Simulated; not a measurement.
We consider HgAl₂Se₄ (I-4, No. 82, 7 atoms in the cell; start mp-3038), described by PBEsol (PAW).

Run with plane-wave cutoff 500 eV, 10×10×10 k mesh, Fermi–Dirac smearing 0.05 eV, scalar-relativistic PAW data made under PBE.

Cell (relaxed at this level):

```xyz
7
Lattice="-2.8647 2.8647 5.3875 2.8647 -2.8647 5.3875 2.8647 2.8647 -5.3875" Properties=species:S:1:pos:R:3 pbc="T T T"
Al     2.8647     0.0000     2.6938
Al     0.0000     0.0000     5.3875
Hg     0.0000     0.0000     0.0000
Se     4.1411     1.4941    -1.5098
Se     1.4941     1.5883     1.5098
Se    -1.2764     1.3706     3.8777
Se     1.3706     1.2764     6.8974
```

Q: Give the computed band gap.

A: 
- band gap = 1.47 eV (on the SCF k mesh)

Note: the relaxation could not lower the start's symmetry, so the cell can be a saddle point above a distorted one.

Spin–orbit coupling is not included; with these elements it can move the gap by several tenths of an eV or more.

Computed values are for the static lattice.

A start named mp-… is a Materials Project structure, which need not be a measured phase.
